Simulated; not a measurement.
## Evanescent states of MoSe₂ (P6_3/mmc, 6 atoms a cell, 20.0 Å³ an atom, 3 GPa at this level) along the normal of (001)

Calculation: r2SCAN (plane waves, PAW).

No gap correction and no spin-orbit coupling; mid-gap is the computed energy nearest the middle.

Energies count from the valence-band top; κ is the least over a 12×12 mesh across the current.

```
E (eV)  κ (1/Å)  where
------  -------  -----
0.04      0.103      Γ
0.10      0.182      Γ
0.17      0.233  off Γ
0.24      0.229  off Γ
0.32      0.224  off Γ
0.39      0.217  off Γ
0.46      0.210  off Γ
0.53      0.201  off Γ
0.59      0.189  off Γ
0.67      0.176  off Γ
0.73      0.160  off Γ
0.81      0.139  off Γ
0.88      0.112  off Γ
0.94      0.069  off Γ
```

How thick must the barrier be to attenuate the transmission by 10^8 when the electrodes' Fermi level lies at 0.94 eV, and what attenuation does that film give at 0.32 eV?

d = 8 ln 10 / (2 × 0.069) = 133.5 Å. At 0.32 eV it gives 8 × 0.224/0.069 = 26.0 decades.
